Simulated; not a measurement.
**AlB2-type YGa₂: properties by level of theory**

```
level (code)         lattice constant a (Å)  lattice parameter c (Å)  cohesive energy (eV/atom)
-------------------  ----------------------  -----------------------  -------------------------
LDA                          4.119                    3.988                       4.68
PBE                          4.219                    4.110                       3.81
PBE-D3(BJ)                   4.184                    4.021                       4.17
```

The program's density-functional and Hartree–Fock values are scalar-relativistic unless marked +SOC, with PAW data made under PBE.

The computed numbers hold no vibrational or temperature effects.

The program is a quantum-chemistry and plane-wave code.
